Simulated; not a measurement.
## FeCo: pressure series

The reference is FeCo (space group Cmmm, No. 65; a = 2.783 Å, b = 3.982 Å, c = 3.943 Å; ferromagnetic; a cell from a computed database, its experimental status unchecked).

Cell and atoms are relaxed at each pressure.

The values are results of PBEsol/PAW, no spin-orbit coupling, not measurements.

```tsv
pressure (GPa)	volume per atom (Å³/atom)
-1	10.972
0	10.922
0.3	10.907
0.7	10.887
1.5	?
3	10.778
5	10.687
7.5	10.578
10	10.473
```

Problem. Fit the third-order Birch–Murnaghan form P(V) = (3B₀/2)[(V₀/V)^(7/3) − (V₀/V)^(5/3)]·[1 + (3/4)(B₀′ − 4)((V₀/V)^(2/3) − 1)] (squares taken in P) to the rows shown and predict the withheld row.

Solution. Least squares on the printed values gives V₀ = 10.922 Å³/atom, B₀ = 221 GPa, B₀′ = 3.6; this predicts 10.849 Å³/atom, and the run gives 10.849 Å³/atom, in agreement.

The magnetic state is the one reached from the starting moments; the real material's order can differ, and small cells can't hold many antiferromagnetic ones. Load acts through the strain it causes; cell and atoms are relaxed under it. Whether these cells are dynamically stable was not tested. No other phases were tried under pressure.
